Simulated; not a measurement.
AlN (wurtzite), cut as (10-10) film, 6 layers, bare; geometry relaxed with PBE. The relaxation kept the symmetry of its start, so a lower minimum of less symmetry isn't excluded. The in-plane lattice is held at the bulk value. The smallest surface cell admits no reconstruction. With PBE run with an electronic-structure code the gap on the k-mesh of the run is 2.73 eV. k-points: Γ-centred 8×5×1 mesh; occupations: Fermi-Dirac, 0.020 eV; spin polarisation not allowed. No spin-orbit coupling.

Task: What gap does HSE06 run with an electronic-structure code give on the same geometry and mesh?

Result: 3.92 eV, wider by 1.19 eV.
